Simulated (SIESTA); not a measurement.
SIESTA 5.4.2, DFT, PBE, numerical atomic orbitals DZP, PseudoDojo PBE standard norm-conserving (rewritten from UPF to PSML): InGa2N3, atoms displaced (from the phase in space group 36, mp-1246567) (N6Ga4In2), 12 atoms. Basis and mesh were picked for this test and aren't claimed converged.

```json
{
  "cell": "5.78, 5.78, 5.39 Å; 90, 90, 60°",
  "distance_to_the_nearest_atom": "1.86 to 2.14 Å",
  "task": "scf",
  "k mesh": "4×4×4",
  "PAO.BasisSize": "DZP",
  "PAO.EnergyShift": "0.01 Ry",
  "MeshCutoff": "300 Ry",
  "ElectronicTemperature": "300 K",
  "MaxSCFIterations": "200",
  "SCF.DM.Tolerance": "0.0001",
  "Diag.ParallelOverK": "true",
  "SolutionMethod": "diagon (default)",
  "Diag.Algorithm": "Divide-and-Conquer (default)",
  "SCF.H.Tolerance": "0.001 eV (default)",
  "SCF.Mixer.Variant": "stable (default)",
  "k-points": "44",
  "basis_orbitals": "186",
  "electrons": "108",
  "real_space_mesh": "54×54×60"
}
```

Settings of this run: SCF.Mixer.Method = Pulay, SCF.Mixer.Weight = 0.01, SCF.Mixer.History = 6, SCF.Mix = Hamiltonian, SCF.Mix.First = true, SCF.Mixer.Restart = 0; 2 ranks.

```tsv
iteration	FreeEng (eV)	dDmax	dHmax (eV)
1	-13613.426425	1.528199	8.881707
2	-13614.391864	0.004942	8.604456
3	-13630.010496	0.154910	1.778101
4	-13630.001328	0.002023	1.775962
5	-13630.160075	0.072293	0.933470
6	-13629.573815	0.044906	2.083317
7	-13630.186197	0.025696	0.378464
8	-13630.205830	0.005045	0.084629
9	-13630.206586	0.002570	0.018227
10	-13630.206584	0.000861	0.023523
11	-13630.206616	0.000728	0.021359
12	-13630.206660	0.000885	0.007640
13	-13630.206662	0.000126	0.008111
14	-13630.206663	0.000061	0.007299
15	-13630.206665	0.000109	0.004929
16	-13630.206665	0.000010	0.004780
17	-13630.206668	0.000213	0.001837
18	-13630.206668	0.000003	0.001752
19	-13630.206668	0.000088	0.001208
20	-13630.206668	0.000005	0.001168
21	-13630.206669	0.000065	0.000806
```

It converged after 21 SCF iterations.

The cycle is slow. Which setting should be changed?

Several could match; the one computed here: SCF.Mixer.Weight = 0.25 (10 SCF iterations) or SCF.Mixer.Weight = 0.5 (10 SCF iterations) or SCF.Mixer.Weight = 0.35 (10 SCF iterations), all else kept. The other changes of this size gave: SCF.Mixer.Weight = 0.15 (12). The first change moves the result by: energy equal as printed, forces (largest component) 0.13 meV/Å, pressure under 0.001 GPa. Counts are of single runs.
